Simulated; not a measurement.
What biaxial strain −1.14 %, plane normal [110] does to AlNi

Take AlNi in the CsCl type structure (space group Pm-3m, No. 221; a = 2.8935 Å; not spin-polarised; relaxed with 0.1 eV smearing) as the base. Axes: x, y, z lie along the cube axes.

It is then changed as follows: compressive biaxial strain of 1.14 % in the plane normal to [110], as in epitaxy on a mismatched substrate; the out-of-plane cell vector and the atoms relax.

Calculations: PBE/PAW, no spin-orbit coupling. Γ-centred 20×20×20 mesh, Fermi–Dirac width 0.1 eV.

The volume per atom decreases by 0.19 Å³ (12.11 Å³ → 11.93 Å³) and the space group becomes Cmmm (No. 65) (base: Pm-3m (No. 221)). The shortest interatomic distance shrinks by 0.029 Å, from 2.506 Å to 2.477 Å and the energy rises by 3.3 meV/atom. The pressure (mean of the normal stresses) goes from zero to 2.6 GPa and the band gap stays zero. The out-of-plane strain comes out as +0.75 % and the ratio −ε⊥/ε∥ comes out as 0.66. The mean in-plane stress (compression positive) is +3.9 GPa.

No symmetry-breaking start was tried, so stability is untested. Seeded moments were not kept for the base. All final runs are without spin polarisation.
